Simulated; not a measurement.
Amorphous Si30N41Gd, 72 atoms at 3.19 g/cm³, one PBE-relaxed geometry, zone centre. Methods: PBE, scalar-relativistic without spin-orbit coupling; r2SCAN, scalar-relativistic without spin-orbit coupling; HSE06, scalar-relativistic without spin-orbit coupling. Plane waves to 420 eV (r2SCAN 500 eV); exact exchange is cut at the cell's faces. In the spin-polarised cell the level spacing at the Fermi energy can part levels of unlike spin. At PBE the levels at both edges of the gap are localised (the highest filled one a band-tail or defect state, the lowest empty one on a single atom, as expected of the empty minority-spin 4f shell of Gd), and the nearest spread-out levels lie 2.3 eV apart at the zone centre.

The cell was made by melting and quenching with the CHGNet potential and then relaxed with DFT. N atoms were pushed apart under 1.9 Å during the dynamics, to hinder bonds among them. The hot cell started wider than the set density and was brought back towards it in steps. It is the lowest in DFT energy of 2 quenches. It is a model cell: composition and starting density were chosen by hand, and all elements were melted together. No dispersion term was used. Its density started from a set value of 3.19 and ended at 3.19 g/cm³. The simulated quench (nominally 450 K/ps over its main leg) is rapid and tends to freeze in more defects than a deposited or slowly cooled glass has. Values belong to this one cell and scatter from quench to quench. The volume was held where the preparation left it, at a PBE pressure of -0.7 GPa (tension). Stress components on the final sampling reach 5.5 GPa.

The relaxation ran on the zone centre alone. At PBE the level spacing at the Fermi energy is 0.65 eV on a 2×2×2 Γ-centred mesh, and the spacing at the zone centre alone 0.64 eV.

Q: What zone-centre spacing does r2SCAN give, roughly?

A: 1.66 eV (+1.02 eV against PBE).

Q: What zone-centre spacing does HSE06 give, roughly?

A: 3.06 eV (+2.42 eV against PBE).

The highest filled and the lowest empty state spread over these numbers of atoms (participation numbers): PBE: 7.3 and 1.0; r2SCAN: 6.9 and 1.0; HSE06: 6.9 and 6.7.
